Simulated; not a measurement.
H on the (0001) surface of wurtzite GaN (2x2 N adatom at H3; a constructed slab, bottom: 3 H on 4 bottom sites), one in a cell of 36 Å², energies for each. Energies are against ½ H2(g), without zero-point or thermal terms; each row is named by its start (#2, #3: further inequivalent places of a kind). No converged result for: 1 more start.

Host crystal: wurtzite GaN, with a band gap (PBE, scalar-relativistic without spin-orbit coupling).

Computed with PBE (plane waves to 420 eV, PAW).

Model: 45-atom slab, 13.4 Å thick at the start with caps and adatoms under the adsorbate (thin: gaps and levels are the slab's own), 4x4x1 mesh, Fermi-Dirac 0.01 eV, dipole correction, 23 atoms held, the rest relaxed; each run with such symmetry as its start has; spin-polarised, no spin-orbit, no U, no dispersion correction.

A negative adsorption energy means that the adsorbate is more stable on the surface than in its reference. Starts that drift may end in the same place. Heights count from the host atoms within 0.3 Å of the top one. Moments of ungapped slabs depend on the mesh.

| starting site | E_ads (eV) | height (Å) | nearest host atom (Å) | bonded to | change of the vacuum step (eV) | lateral drift (Å) | moment (μB) |
|---|---|---|---|---|---|---|---|
| top N | -1.49 | 1.02 | N 1.02 | N | -2.07 | 0.0 | 0.0 |
| over Ga at depth 1.1 Å #2 | -1.49 | 1.02 | N 1.02 | N | -1.91 | 1.6 | 0.1 |
| hollow N-N-N over Ga at depth 1.8 Å | -0.05 | ___ | Ga 1.57 | Ga | -0.56 | 0.0 | 1.0 |

### Question
What belongs in the gaps?

### Answer

- hollow N-N-N over Ga at depth 1.8 Å, height (Å): 0.42
